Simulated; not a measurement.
Take WS₂ in the 2H-MoS2 type structure (space group P6_3/mmc, No. 194; a = 3.1149 Å, c = 11.7733 Å; layered, stacked along the Cartesian z axis) as the base. Axes: x lies along a and z along c of the hexagonal cell.

Perturbation: strain tensor (xx, yy, zz, yz, xz, xy) = (−1.23, −0.21, +0.67, +0.41, −0.79, +1.04) %; the atoms relax in the strained cell.

Levels (PAW, earlier PAW set): PBEsol-D3(BJ) (420 eV, spin-orbit coupling left out); HSE06 (420 eV, without spin-orbit coupling).

The geometry is relaxed with PBEsol-D3(BJ).

| Property | Result |
|---|---|
| PBEsol-D3(BJ) lowest conduction level above the VBM at special points | Γ 2.18 eV; Y 2.22 eV; U 2.43 eV |

Question: Predict the lowest conduction level above the VBM at special points from HSE06.

Answer: The lowest conduction level above the VBM at special points becomes Γ 2.80 eV; Y 2.88 eV; U 3.16 eV (PBEsol-D3(BJ): Γ 2.18 eV; Y 2.22 eV; U 2.43 eV).

Single points use the geometry relaxed with PBEsol-D3(BJ). HSE06 was sampled on its mesh, a few special points and the semilocal edge points, so its gap is an upper bound. The levels and masses belong to the bands next to the band gap. Stability against distortions was not tested. The strained cell is monoclinic (C2/m) only within a tolerance of 0.01 Å; strictly it is triclinic. The labels Y and U stand for these points: in the reciprocal axes of the strained hexagonal cell, Y is (0, 0, −0.5) and U is (0.5, −0.5, 0), the former A point and one of the former M points.
